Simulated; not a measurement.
## Worked example: self-consistent single point of RePt (R-3m, 2 atoms in the cell) in the unnamed code

Level of theory: LDA (PW92), PAW files made with PBE (plane waves; the unnamed code).

Input as run:

Unnamed-code input:
```yaml
# RePt
crystal:
  lattice:
    - [1.386190, 0.800317, 4.572727]
    - [-1.386190, 0.800317, 4.572727]
    - [0.000000, -1.600634, 4.572727]
  atoms:
    - { symbol: Re, position_ang: [0.000000, 0.000000, 6.859091] }
    - { symbol: Pt, position_ang: [0.000000, 0.000000, 0.000000] }
kpoints:
  mp_grid:
    grid: [15, 15, 15]
hamiltonian:
  xc: lda
  pseudopotentials:
    paw: { folder: ./paw }
    kind: paw
scf:
  occupations:
    method: fermi_dirac
    width: 0.136
output:
  forces: true
  eigenvalues: true
  stress: true
```

The program printed (abridged):

```
WARN basis.ecutwfc = 420 eV, the default
WARN dft: RAYON_NUM_THREADS=1 ignored (pool sized by the plan → 1); use --threads N
basis.fft_grid_basis auto: the FFT boxes are laid along the combinations [[1, 0, -1], [0, 1, -1], [0, 0, 1]] of the cell's own vectors, 2.772, 2.772 and 4.845 …
Pseudopotentials: kind: paw
Pseudopotential: Re, paw, valence charge 15
Pseudopotential: Pt, paw, valence charge 18
Crystal: 2 atoms, lattice volume = 30.438 Å³
Basis set: ecut = 420 eV, 603 PW (Γ), FFT grids on a1−a3, a2−a3, a3
Bands: 21, of which v1, the nominal top of the filled ones, is band 17 counted from 1 (16 counted from 0)
Symmetry: 12 space group operations
Space group: R-3m (ITA 166), of the structure as read, at distance tolerance 3.1e-5 Å
k-points: 344 of 3375
PAW frozen core: Re, regenerated for the run's functional, and the local potential with it
PAW frozen core: Pt, regenerated for the run's functional, and the local potential with it
Initial density: superposition of atomic densities (chi_scale 0.1, normalization cell, long waves kept (reshape's long-wave potential 0.00 eV rms))
Initial wavefunctions: pseudopotential atomic-orbital guess
Eigensolver: davidson
Functional: x = slater, c = lda
SCF iter   1: F=—  HF=-22861.313523 eV  |F-HF|=—  |Δ(HF+E_count)|=         —  Δρ=2.81e-1  dr2=6.37e1  ethr=3.10e-3  ⟨swp⟩=4.4  Hψ=27699  notcnv=0
all-band conjugate gradients solve this SCF's bands
preconditioner: auto → Kerker (q_TF=auto, 2.765 Å⁻¹)
SCF iter   2: F=—  HF=-22856.823174 eV  |F-HF|=—  |Δ(HF+E_count)|=    4.49e0  Δρ=1.47e-1  dr2=1.96e1  ethr=3.10e-3  ⟨swp⟩=2.1  Hψ=14848  notcnv=0
SCF iter   3: F=—  HF=-22854.949071 eV  |F-HF|=—  |Δ(HF+E_count)|=    1.87e0  Δρ=2.71e-2  dr2=2.95e-1  ethr=3.10e-3  ⟨swp⟩=2.6  Hψ=13985  notcnv=0
SCF iter   4: F=—  HF=-22854.868396 eV  |F-HF|=—  |Δ(HF+E_count)|=   8.07e-2  Δρ=1.21e-2  dr2=9.20e-2  ethr=8.95e-4  ⟨swp⟩=2.2  Hψ=14348  notcnv=0
SCF iter   5: F=—  HF=-22854.856932 eV  |F-HF|=—  |Δ(HF+E_count)|=   1.15e-2  Δρ=2.26e-3  dr2=2.60e-3  ethr=2.79e-4  ⟨swp⟩=1.0  Hψ=7648  notcnv=0
SCF iter   6: F=—  HF=-22854.856457 eV  |F-HF|=—  |Δ(HF+E_count)|=   4.74e-4  Δρ=4.90e-4  dr2=5.21e-5  ethr=7.87e-6  ⟨swp⟩=2.0  Hψ=11060  notcnv=0
SCF iter   7: F=—  HF=-22854.856445 eV  |F-HF|=—  |Δ(HF+E_count)|=   1.22e-5  Δρ=6.25e-5  dr2=1.32e-6  ethr=1.58e-7  ⟨swp⟩=2.4  Hψ=10891  notcnv=0
SCF iter   8: F=-22854.856445 eV  HF=-22854.856445 eV  |F-HF|=2.29e-8  |Δ(HF+E_count)|=   1.97e-7  Δρ=1.61e-5  dr2=4.59e-8  ethr=3.03e-10  ⟨swp⟩=5.4  Hψ=30116  notcnv=0
SCF 1 converged in 8 iterations: F = -22854.856445 eV  dr2 = 4.59e-8
SCF converged after 8 iterations
Free energy (F): -22854.856445 eV
Harris-Foulkes:  -22854.856445 eV  (|F-HF|=2.29e-8)
Internal energy: -22854.751490 eV  (E = F + TS)
E sigma→0 (E₀):  -22854.803968 eV
Entropy (-TS):   -0.104955 eV (-52.477 meV/atom)
Fermi energy:    23.230480 eV
--- Per-component energies (eV) ---
  E_band       = -231.303255
  E_kinetic    = 1116.676265
  E_local      = -2292.795970  (includes V_loc(G=0)·N_el)
  E_nonlocal   = 296.456786
  E_hartree    = 844.515105
  E_xc         = -584.401362
  E_vxc        = -560.723670  (∫ρ·V_xc dr)
  E_paw        = -17652.830038  (= ΣΔE_a)
  E_vpaw       = -479.953073  (= ΣTr[D̂ρ^β])
  E_aug_tail   = 0.001149  (compensation charges beyond the density's cutoff)
  E_ewald      = -4583.156503
  E_core_change = 0.783078  (= ΣΔE_core)
  E_smearing   = -0.104955  (= −TS)
  E_closure    = 0.000000  (closes the sum)
  Σ components = -22854.856445   (vs F -22854.856445, Δ=0.00e0)
--- Forces (eV/Å), atoms counted from 1 ---
  atom   1  Re     0.00000000     0.00000000    -0.00000000
  atom   2  Pt    -0.00000000     0.00000000     0.00000000
  max |Σ_I F_I| component: 2.02e-28 eV/Å
--- Stress (GPa, compression-positive) ---
      -17.799639       0.000000      -0.000000
        0.000000     -17.799639       0.000000
       -0.000000      -0.000000     -16.909310
  P = ⅓ Tr σ = -17.5029 GPa (-175.029 kbar)
  The stress holds the Pulay correction. Without it, at fixed plane waves, as pw.x and ABINIT print it: P = -17.5586 GPa
--- Band table (eV; the first three rows and the last of 344) ---
  k-point 0: bands = ["-76.0425", "-57.1317", "-30.2181", "-29.8279", "-29.8279", "-19.0524", "-18.4260", "-18.4260", "12.8024", "15.8132", "19.1243", "19.1243", "19.8633", "20.2290", "20.2290", "22.6108", "22.6377", "22.6377", "25.3220", "25.3220", "30.2983"]…
  k-point 1: bands = ["-76.0416", "-57.1288", "-30.2158", "-29.8438", "-29.8318", "-19.0479", "-18.4647", "-18.4351", "12.9760", "15.9672", "19.0289", "19.2388", "19.9403", "20.0410", "20.2714", "22.1120", "22.6645", "22.7316", "25.2404", "25.8211", "30.2449"]…
  k-point 2: bands = ["-76.0389", "-57.1204", "-30.2094", "-29.8885", "-29.8428", "-19.0352", "-18.5730", "-18.4605", "13.4784", "16.3956", "18.7828", "19.5515", "19.5691", "20.1585", "20.3732", "21.4468", "22.3537", "23.0384", "25.0140", "26.8455", "30.1981"]…
  k-point 343: bands = ["-76.0416", "-57.1289", "-30.2097", "-29.8438", "-29.8318", "-19.0680", "-18.4649", "-18.4356", "14.7631", "15.4674", "18.4806", "19.1408", "19.4411", "19.9439", "21.0929", "21.4804", "21.6073", "21.8795", "24.4258", [...]
```

The run converged in 8 iterations.

The starting cell comes from a database of computed structures (which also holds hypothetical and non-ambient phases and stackings), without a prior relaxation at this level. Spin-orbit coupling is off. Spin polarisation is off. With a pressure of about -18 GPa the cell is away from its equilibrium volume at this level. The unnamed code's pressure includes its estimate of the finite-basis (Pulay) stress.
